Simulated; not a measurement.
**BeS: strain along the normal**

BeS (zinc blende, F-43m, 13.793 Å³/atom at rest) under an equal strain ε in the (111) plane with the normal axis free, as in a coherent film. LDA in a plane-wave DFT program (PAW, default set), 420 eV, 12×12×12 Γ-centred mesh, Fermi-Dirac smearing 0.05 eV; ions are relaxed within the symmetry of each cell.

Here s stands for strain and y for normal strain.

```csv
strain (%),normal strain (%)
-2.50,?
-1.25,0.51
-0.83,0.34
-0.42,0.17
0.00,0.00
0.42,-0.18
0.83,-0.33
1.25,-0.50
```

Taking a straight line for y over the 7 complete rows: Means: s 0, y 0.001. About the means, the sum of products is -1.9656 and the sum of squares of s is 4.8556; the slope is their ratio. Least squares gives y = 0.001 - 0.4048·s. Residuals (row less fit): 0.003, 0.003, -0.001, -0.001, -0.011, 0.005, 0.005; standard error 0.006 (degrees of freedom: 5). The slope, about -0.40, is the elastic response of the normal axis.

What does the fit predict for y at s = -2.50, and how far is the calculated value from it?

y = 0.001 - 0.4048 × (-2.50) = 1.013%. The calculation gives 1.05%, 0.037% above the prediction (2.4 % of the range of y in the table). The row lies outside the fitted rows, so this is an extrapolation. From the scatter of the fitted rows alone, a prediction at this place has a standard error of 0.010%, so the miss is 3.7 times that.

Rows are the converged runs of the series near zero and its far end; series whose fitted rows scatter by over a few per cent of the range, as at a crossing or softening among them, aren't shown in this form. Most that stay on the fit to the last digits aren't either.
